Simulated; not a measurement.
Base system: KTaO3 in the cubic perovskite structure (space group Pm-3m, No. 221; a = 3.9901 Å). Axes: x, y, z lie along the cube axes.

All numbers come from r2SCAN, without spin-orbit coupling.

One thing is altered: uniaxial strain ε_zz = +5.92 %, all other strain components held at zero, cell fixed. Symmetry (P4/mmm) keeps the atoms at their centrosymmetric sites, so Ta cannot move off centre.

Predict the stress tensor and what it implies for the stiffness.

Stress of the strained cell less that of the base (GPa, compression positive):
```
  -4.23    0.00    0.00
   0.00   -4.23    0.00
   0.00    0.00  -20.09
```

Then −Δσ_ii/ε with ε = 0.0592 gives secant stiffness values (nonlinear terms included at this strain): C33 ≈ 339 GPa, C13 ≈ 72 GPa and C23 ≈ 72 GPa.

As a check, the harmonic strain energy −½ V₀ Δσ:ε is 47 meV/atom; the computed energy rise is 52 meV/atom.

No phonon test of stability was made. KTaO3 is an incipient ferroelectric, so a polar shift of Ta along the stretched axis may lower the energy and change these stresses.
